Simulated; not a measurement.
Consider MoTe2 in the 2H-MoS2 type structure (space group P6_3/mmc, No. 194; a = 3.542 Å, c = 14.182 Å; layered, stacked along the Cartesian z axis).

Method: r2SCAN+rVV10, no spin-orbit coupling, earlier PAW set.

Base values:

The c/a ratio is 4.004 and the volume per atom is 25.68 Å³. The gap character comes out as indirect, Γ → K–Γ (40 % along). The band gap is 0.87 eV.

Now apply this change: the layers are restacked (two layers a cell, second turned by 180° and shifted by a/√3 the other way, start P6_3/mmc; a/√3 is a third of the long diagonal of a hexagonal layer's cell, and shifts in brackets are in units of the in-plane vectors) and relaxed with the symmetry kept. This holds the Te atoms of neighbouring layers directly atop one another, an unfavourable stacking that the layers could leave by sliding.

Starting cell:

```xyz
6
Lattice="-1.7710 -3.0674 0.0000 -1.7710 3.0674 0.0000 0.0000 0.0000 -14.1820" Properties=species:S:1:pos:R:3 pbc="T T T"
Te    -1.7710     1.0225     0.0000
Mo    -1.7710    -1.0225   -12.3876
Te    -1.7710     1.0225   -10.5932
Te    -1.7710     1.0225    -7.0910
Mo    -1.7710     3.0674    -5.2966
Te    -1.7710     1.0225    -3.5022
```

**Question.** Predict the new c/a ratio.

**Answer.** The c/a ratio grows by 0.405 (4.004 → 4.409).

**Question.** Estimate the effect on the volume per atom.

**Answer.** The volume per atom increases by 2.48 Å³, from 25.68 Å³ to 28.16 Å³.

**Question.** Estimate the effect on the gap character.

**Answer.** The gap character (in this cell's own zone, which can be folded) changes from indirect, Γ → K–Γ (40 % along) to indirect, H → K–Γ (40 % along).

**Question.** What does the calculation give for the band gap after the change?

**Answer.** The band gap grows by 0.27 eV to 1.14 eV.

With Te present, leaving out spin-orbit coupling can change the band edges. Whether these cells are dynamically stable was not tested.
